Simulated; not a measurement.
A calculation on Ta2Si (I4/mcm, No. 140, 6 atoms in the cell; start mp-2783) returned lattice constant a 6.092 Å, lattice parameter c 5.010 Å, equilibrium volume per atom 15.50 Å³/atom.

Which level of theory produced these numbers?
A. r²SCAN+rVV10
B. LDA
C. r²SCAN-D4
D. PBE

B, LDA

The others give: r²SCAN+rVV10 6.155 Å, 5.038 Å, 15.91 Å³/atom; PBE 6.192 Å, 5.083 Å, 16.24 Å³/atom; r²SCAN-D4 6.159 Å, 5.041 Å, 15.93 Å³/atom.

Unless a cell is named, each level is at its own relaxed cell (LDA 15.50, PBE 16.24, r²SCAN-D4 15.93, r²SCAN+rVV10 15.91 Å³/atom).

Caveats: the relaxation could not lower the start's symmetry, so the cell can be a saddle point above a distorted one (r²SCAN+rVV10, PBE, r²SCAN-D4, LDA). The program's density-functional and Hartree–Fock values are scalar-relativistic unless marked +SOC, with PAW data made under PBE.

A start named mp-… is a Materials Project structure, which need not be a measured phase.
